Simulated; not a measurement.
## BN (R3m): band-edge transport data

Input:

```
BN
1.0
    0.07189     1.86831     1.86831
    1.86831     0.07189     1.86831
    1.86831     1.86831     0.07189
B N
1 1
Direct
  0.99937   0.99937   0.99937
  0.25063   0.25063   0.25063
```

Method: PBE, rigid bands (plane waves, PAW, scalar-relativistic). Condition of this run: uniaxial stress along [111] of -45 GPa (compression positive) (the target of the relaxation). Geometry: cell and atoms relaxed with PBEsol, then loaded as said.

```
Property                                                                                                                                                       Value
---------------------------------------------------------------------------------------------------------------------------------------  ---------------------------
band gap                                                                                                                                                     4.31 eV
electron conductivity mass (300 K, dilute)                                                                                                                   0.40 mₑ
hole conductivity mass (300 K, dilute)                                                                                                                       0.71 mₑ
effective density of states N_c (300 K)                                                                                                                  2.3e19 cm⁻³
effective density of states N_v (300 K)                                                                                                                  5.2e19 cm⁻³
density-of-states mass, electrons                                                                                                                            0.95 mₑ
density-of-states mass, holes                                                                                                                                1.62 mₑ
Seebeck coefficient, n-type 1e19 cm⁻³, 300 K                                                                                                               -289 μV/K
best n-type power factor at 300 K for τ = 10 fs (best axis; densities from 1e16 to 1e21 cm⁻³ tried, whether or not they can be reached)  9.5 μW/(cm·K²) at 1e20 cm⁻³
Seebeck coefficient, p-type 1e19 cm⁻³, 300 K                                                                                                                360 μV/K
```

Rigid bands; masses and Seebeck coefficients take one relaxation time τ for all states and one kind of carrier; polarons and phonon drag are left out. Spin-orbit coupling is left out. Geometry: cell and atoms relaxed with PBEsol.
